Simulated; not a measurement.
An input for the program (PBE) and the part of its output that reports the quasi-harmonic study. Lengths are of the primitive cell. Spin-orbit coupling is not included. The table's rows above 375 K are left out: the expansion runs away towards 575 K, and above that the run finds no equilibrium volume within reach of its cells. The error estimates below the table cover the range up to 575 K.

Input:
```yaml
crystal:
  lattice:
    - [0.0, 3.5890978477, 3.5890978477]
    - [3.5890978477, 0.0, 3.5890978477]
    - [3.5890978477, 3.5890978477, 0.0]
  atoms:
    - { symbol: K, position: [0.0, 0.0, 0.0] }
    - { symbol: I, position: [0.5, 0.5, 0.5] }
kpoints:
  mp_grid: { grid: [6, 6, 6] }
hamiltonian:
  xc: pbe
  pseudopotentials: { kind: paw }
scf:
  occupations: { method: fixed }
phonons:
  method: dfpt
  qmesh: [3, 3, 3]
  temperatures: { t_max: 1000, t_step: 25 }
  thermal_expansion: {}
checkpoint:
  write: run
```

```
--- Thermal expansion: 14 cells in 4 rounds, 0 GPa ---
  no lower state was reached at cell 4
  without vibrations: a 5.07864, b 5.07864, c 5.07864 Å, V 92.6248 Å³, B 10.59 GPa
  at 0 K: a 5.09173, b 5.09173, c 5.09173 Å, V 93.3430 Å³, B 10.33 GPa
  zero-point expansion: a +0.258, b +0.258, c +0.258, V +0.775 %
      T/K        a/Å        b/Å        c/Å       V/Å³ | expansion of a, b, c, V (1e-6/K)   | that of V in the mean from 25 °C | C_P, C_V (J/mol K of the cell) | B_T, B_S (GPa)
     0.00    5.09173    5.09173    5.09173    93.3430 |    0.00    0.00    0.00    0.00 |  136.73 |     0.000     0.000 |    10.33    10.33
   100.00    5.10595    5.10595    5.10595    94.1271 |   46.31   46.31   46.31  138.94 |  165.07 |    46.865    45.805 |     9.69     9.92
   200.00    5.13236    5.13236    5.13236    95.5951 |   56.03   56.03   56.03  168.08 |  179.55 |    51.724    48.864 |     8.79     9.31
   298.15    5.16287    5.16287    5.16287    97.3101 |   65.16   65.16   65.16  195.48 |       - |    54.666    49.449 |     7.81     8.64
   375.00    5.19070    5.19070    5.19070    98.8921 |   75.48   75.48   75.48  226.44 |  211.55 |    57.528    49.624 |     6.90     8.00
  the static fit leaves 0.000 meV an atom of the energies and, of the stresses, 0.000 GPa of each cell's largest along a strain (root mean squares over the cells), whose Pulay part it has at -0.003 GPa
  vibrations' free energy: its fit leaves 0.0173 meV an atom at the most
  the electrons' free energy at temperature is not in it: every band gap is over 1.03 eV
  free energies summed between the sampled wave vectors
  estimated error of the fitted expansion in any direction: up to 21.185e-6/K, at 575 K (an estimate, not a bound: it was exceeded on models of known expansion)
  by sums over the sampled wave vectors an expansion of the volume parts by up to 69.23e-6/K
  by a static energy of one degree less an expansion of the volume parts by up to 8.44e-6/K
  band gaps on the cells' k-points are 3.492 to 3.922 eV
```

Warnings of the run: thermal_expansion_settings.

Cost: very roughly 40 core-minutes.

The crystal is held in this phase throughout; melting and phase transitions are not modelled.

The program is a code for electronic structure.
